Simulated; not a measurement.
A periodic model of amorphous Al₂₈O₄₄Zr:

```
Al28ZrO44
1.0
    9.18671     0.00000     0.00000
    0.00000     9.18671     0.00000
    0.00000     0.00000     9.18671
Al O Zr
28 44 1
Direct
  0.22711   0.59063   0.69737
  0.69404   0.39707   0.33343
  0.72596   0.38442   0.01854
  0.75815   0.43715   0.65905
  0.96963   0.10792   0.09577
  0.70091   0.87753   0.66897
  0.51249   0.65942   0.19684
  0.06778   0.87511   0.54202
  0.47857   0.15582   0.14668
  0.29034   0.85463   0.24689
  0.56366   0.64853   0.83947
  0.23136   0.13185   0.90549
  0.72304   0.88303   0.03227
  0.35885   0.97879   0.65020
  0.41406   0.32944   0.50069
  0.23448   0.13046   0.37351
  0.04258   0.28183   0.64412
  0.73183   0.15368   0.53592
  0.96816   0.31699   0.34298
  0.98996   0.37960   0.91069
  0.03444   0.86060   0.84163
  0.26397   0.66396   0.00916
  0.56920   0.12319   0.85722
  0.44741   0.41818   0.98850
  0.01450   0.58081   0.47960
  0.48664   0.65005   0.50500
  0.79291   0.87297   0.32033
  0.21139   0.39366   0.19240
  0.36306   0.50469   0.57154
  0.59984   0.55435   0.01291
  0.36045   0.03938   0.23871
  0.58091   0.31339   0.88153
  0.16203   0.71277   0.84653
  0.07251   0.47286   0.65409
  0.63483   0.59597   0.66199
  0.40654   0.78319   0.07428
  0.90947   0.86117   0.67808
  0.85321   0.25515   0.65829
  0.34998   0.51923   0.13061
  0.90164   0.78691   0.97990
  0.09243   0.48581   0.03602
  0.83026   0.47012   0.85001
  0.57824   0.54993   0.35494
  0.60248   0.04773   0.03209
  0.84851   0.47499   0.48128
  0.59070   0.31296   0.16817
  0.65218   0.81934   0.85648
  0.16586   0.96065   0.68948
  0.47938   0.82227   0.62435
  0.82562   0.46111   0.18498
  0.08094   0.48353   0.32075
  0.60743   0.31550   0.52424
  0.92862   0.74058   0.36882
  0.08530   0.22184   0.20479
  0.80047   0.22353   0.35841
  0.85122   0.98281   0.17290
  0.14967   0.74651   0.15540
  0.33299   0.25242   0.03137
  0.40903   0.74637   0.35120
  0.37701   0.55945   0.85133
  0.36011   0.13963   0.53819
  0.32832   0.30626   0.32784
  0.12152   0.26374   0.81899
  0.87497   0.24432   0.99877
  0.08997   0.01464   0.96998
  0.08215   0.21845   0.47432
  0.68714   0.77047   0.19087
  0.38879   0.06238   0.82373
  0.65587   0.06536   0.70137
  0.72827   0.95666   0.47646
  0.14889   0.70205   0.55043
  0.15660   0.94834   0.38421
  0.95438   0.64902   0.14849
```

Methods: PBE, scalar-relativistic without spin-orbit coupling; r2SCAN, scalar-relativistic without spin-orbit coupling; HSE06, scalar-relativistic without spin-orbit coupling. Neutral PBE cell, which sets geometry, pressure and energy: sampling: a 2×2×2 Γ-centred mesh; Fermi-Dirac width 0.02 eV; no spin polarisation. Exact exchange is cut at the faces of this 9 Å cell, which leaves hybrid gaps a finite-size error.

A CHGNet melt-quench gave the starting glass, which DFT then relaxed. O atoms were pushed apart during the dynamics, to hinder bonds among them. The hot cell started wider than the set density and was brought back towards it in steps. It is the lowest in DFT energy of 2 quenches. It is a model cell: composition and starting density were chosen by hand, and all elements were melted together. No dispersion term was used. Cooling ran many orders faster than in experiment, which tends to leave more defects and strain. Values belong to this one cell and scatter from quench to quench. The volume was free in the relaxation, at fixed shape.

**Question.** Give the pressure and the spacing of the highest filled and lowest empty levels.

**Answer.** 
The pressure on a 2×2×2 Γ-centred mesh is 0.02 GPa. The largest force and stress component on that mesh (the relaxation ran on the zone centre alone) is 0.06 eV/Å and 0.7 GPa and the level gap on a 2×2×2 Γ-centred mesh (PBE) is 3.54 eV. The level gap at the zone centre (PBE) comes out as 3.58 eV. The level gap at the zone centre (r2SCAN) is 4.22 eV. The level gap at the zone centre (HSE06) comes out as 5.28 eV and the distance between the nearest levels spread over more than a fifth of the atoms or a third of the atoms of their main element (six at least) (PBE, zone centre) is 4.10 eV.

**Question.** At PBE and the zone centre, how localised are the states just below and above the Fermi level (participation number: the atoms over which a state spreads)?

**Answer.** The highest filled state is spread over 8.7 atoms' worth, largest on O59, with weights by element (charge in smoothed Voronoi cells) O 0.95, Al 0.04, Zr 0.00. The lowest empty state is spread over 58.9 atoms' worth, largest on Al6, with weights by element (charge in smoothed Voronoi cells) O 0.57, Al 0.41, Zr 0.02.

At PBE the levels at the filled edge of the gap are localised (band-tail or defect states), and the nearest spread-out levels lie 4.1 eV apart at the zone centre.

Cut-offs for bonds: Al-Al 2.66 Å, Al-O 2.44 Å, Al-Zr 3.04 Å, O-O 1.58 Å, O-Zr 2.65 Å, Zr-Zr 3.41 Å. Two cations that share two anions don't count as bonded, nor two that share one unless they lie closer than Al-Al 2.59 Å, Al-Zr 2.95 Å, Zr-Zr 3.32 Å.

Added carriers, by the program with PBE, scalar-relativistic without spin-orbit coupling on the zone centre alone. Charged cells keep the cell fixed and stand in a uniform background, with no image correction, at a width of 0.01 eV; where the count is odd the moment is locked at 1 μB, unless the neutral cell bore moments. Each starts from the undistorted neutral geometry alone. PBE's self-interaction favours spread-out carriers, so it can miss traps that a hybrid finds.

**Question.** What happens at PBE when the cell takes an extra electron and the atoms relax?

**Answer.** Relaxation lowers the charged cell by 0.04 eV. The largest moves are O49 0.05 Å, Al11 0.04 Å, O53 0.04 Å, Al8 0.03 Å. The level that holds the added charge spreads over 55.5 atoms' worth, most on Al6 (weight 0.04): a carrier spread over the cell. No bond crosses its cut-off with a change of over 0.15 Å (metal-metal contacts aside). Made neutral again at that geometry, the cell lies +0.05 eV from the neutral start.

**Question.** What happens at PBE when the cell takes a hole and the atoms relax?

**Answer.** Relaxation lowers the charged cell by 0.11 eV. The largest moves are O40 0.04 Å, O36 0.04 Å, Al26 0.04 Å, Al21 0.04 Å. The level that was emptied spreads over 11.8 atoms' worth, most on O59 (weight 0.17): a partly localised carrier. No bond crosses its cut-off with a change of over 0.15 Å (metal-metal contacts aside). Made neutral again at that geometry, the cell lies +0.16 eV from the neutral start.
